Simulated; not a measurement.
Start of a relaxation of rock-salt TaC (1 1 0) on zinc-blende GaSb (1 1 0) (film strained to the substrate, started from cuts of the bulks and a machine-learned relaxation; slabs Ga6Sb6 and C12Ta12, which can lie off the formulas), prepared with a machine-learned potential:

```
CELL_PARAMETERS angstrom
      4.39298     0.00000     0.00384
      4.39298     6.21261    -0.09255
      3.31573     1.69063    23.39237
ATOMIC_POSITIONS crystal
  Ga 0.73722 0.91574 0.14627
  Ga 0.96105 0.59058 0.03777
  Ga 0.59761 0.91487 0.33111
  Ga 0.67144 0.41871 0.23196
  Ga 0.46951 0.94865 0.52249
  Ga 0.53793 0.41974 0.42002
  Sb 0.43520 0.15366 0.04559
  Sb 0.49598 0.66309 0.13241
  Sb 0.41667 0.17041 0.23454
  Sb 0.35210 0.66712 0.32287
  Sb 0.28638 0.17147 0.42146
  Sb 0.23803 0.69001 0.50671
  C  0.38292 0.97486 0.60671
  C  0.88707 0.46988 0.60987
  C  0.60502 0.20115 0.67689
  C  0.09935 0.70688 0.67665
  C  0.81139 0.44229 0.74754
  C  0.31191 0.94134 0.74824
  C  0.02820 0.67620 0.81589
  C  0.52553 0.17756 0.81604
  C  0.23883 0.91234 0.88707
  C  0.74038 0.41046 0.88802
  C  0.45779 0.14385 0.95377
  C  0.94759 0.65065 0.95461
  Ta 0.60524 0.70308 0.67409
  Ta 0.09997 0.20822 0.67421
  Ta 0.88985 0.96517 0.61105
  Ta 0.38808 0.46565 0.61416
  Ta 0.02555 0.17807 0.81559
  Ta 0.52686 0.67806 0.81538
  Ta 0.31216 0.44113 0.74817
  Ta 0.81297 0.94117 0.74698
  Ta 0.45451 0.64900 0.94980
  Ta 0.95825 0.14580 0.95211
  Ta 0.73868 0.91223 0.88704
  Ta 0.24022 0.41087 0.88698
```

Calculation: PBE (plane waves to 420 eV, PAW). No spin–orbit coupling; the runs are not spin-polarised. Its k-point mesh 9×5×1, Fermi–Dirac width 0.05 eV.

Held fixed: cell quantities a, b, gamma; free forces relaxed under 0.04 eV/Å.

### Question
What does it relax into, and how much energy is released?

### Answer
The energy falls by 0.621 eV, and the end has space group P1.

```
CELL_PARAMETERS angstrom
      4.39276    -0.00111    -0.04423
      4.39233     6.20936    -0.23380
      3.05928     1.33673    23.24853
ATOMIC_POSITIONS crystal
  Ga 0.67638 0.93904 0.14913
  Ga 0.00949 0.59550 0.03911
  Ga 0.56718 0.94966 0.33210
  Ga 0.63141 0.45727 0.22785
  Ga 0.48291 0.91769 0.52178
  Ga 0.53636 0.43037 0.41190
  Sb 0.39831 0.16442 0.04387
  Sb 0.44118 0.69326 0.12872
  Sb 0.37146 0.21116 0.23727
  Sb 0.32035 0.70316 0.32181
  Sb 0.26979 0.18733 0.42758
  Sb 0.25304 0.65715 0.50863
  C  0.39491 0.94800 0.60854
  C  0.89818 0.44283 0.61144
  C  0.61466 0.18330 0.67850
  C  0.11090 0.68729 0.67770
  C  0.82388 0.42909 0.74847
  C  0.32358 0.92971 0.74811
  C  0.03711 0.67243 0.81518
  C  0.53821 0.17271 0.81512
  C  0.24822 0.91601 0.88578
  C  0.74913 0.41528 0.88614
  C  0.46821 0.15681 0.95038
  C  0.95066 0.66233 0.95446
  Ta 0.61500 0.68376 0.67680
  Ta 0.11001 0.18943 0.67611
  Ta 0.89881 0.93964 0.61561
  Ta 0.39277 0.44454 0.61665
  Ta 0.03647 0.17260 0.81756
  Ta 0.53712 0.67147 0.81689
  Ta 0.32532 0.42909 0.74617
  Ta 0.82764 0.92692 0.74605
  Ta 0.46448 0.66049 0.94726
  Ta 0.96543 0.15969 0.94945
  Ta 0.75028 0.91401 0.88622
  Ta 0.24863 0.41654 0.88577
```
